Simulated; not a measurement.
Band offset of ZnTe/CdSe (001) on GaSb by the potential line-up, from a (001) superlattice of 6 double layers of ZnTe and 6 of CdSe (both in the zinc blende type), in-plane lattice that of GaSb; the last plane of CdSe is replaced by that of ZnTe, so both interfaces are alike; the cell holds Zn6Te7Cd6Se5 (CdSe held in this type, which need not be the stable form). Offsets are the edge of CdSe less that of ZnTe.

These are PBE (plane waves to 420 eV, PAW) values and carry that method's errors. Scalar-relativistic, without spin–orbit coupling; with elements this heavy it can move edges by tenths of an eV. Its k-point mesh 6×6×1, Fermi–Dirac width 0.01 eV.

```csv
quantity (eV),ZnTe,CdSe
valence edge over the bulk's mean potential (PBE),0.607,0.346
conduction edge over the same (PBE),1.619,0.815
```

In the superlattice the mean electrostatic potential energy in CdSe lies -0.247 eV against that in ZnTe (PBE).

Work out the offsets and the type of alignment.

Valence: 0.346 − (0.607) + (-0.247) = -0.508 eV. Conduction: 0.815 − (1.619) + (-0.247) = -1.051 eV. In PBE the junction comes out as type III (broken gap), but only barely: the conduction edge of CdSe falls just below the valence edge of ZnTe. This comes from PBE's far too small gaps; the real junction is type II (staggered).
